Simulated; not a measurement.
Migration barriers: interstitial H in spinel MgAl2O4, charge state -1

Defect: interstitial H in spinel MgAl2O4, charge state -1. Computed with PBE, PAW (plane waves to 420 eV).

Settings: 56 host sites, the relaxed PBE lattice, the Γ point alone, smearing 0.01 eV, spin-restricted, no image-charge correction. Static, classical nuclei. The charge state is imposed; whether it is stable for some Fermi level was not computed. Sites that were not tried may lie lower.

Barriers: single points on a 2×2×2 k-point mesh shifted by half a step at the bands' geometries.

```
Route                        Start site over the lowest site run (eV)  Hop (Å)  Forward barrier (eV)  Backward barrier (eV)  Neighbours at the start                                    Neighbours at the saddle  Saddle order  Forward, on the band's own sampling (eV)
---------------------------  ----------------------------------------  -------  --------------------  ---------------------  -----------------------  ----------------------------------------------------------  ------------  ----------------------------------------
a direct jump of one H atom                                      0.00     2.88                  0.39                   0.39           2 Mg at 1.68 Å  Al at 1.78; Mg at 1.85, Mg at 1.94; O at 1.99, O at 2.01 Å   not checked                                      0.44
```

Paths come from climbing-image nudged elastic band runs.
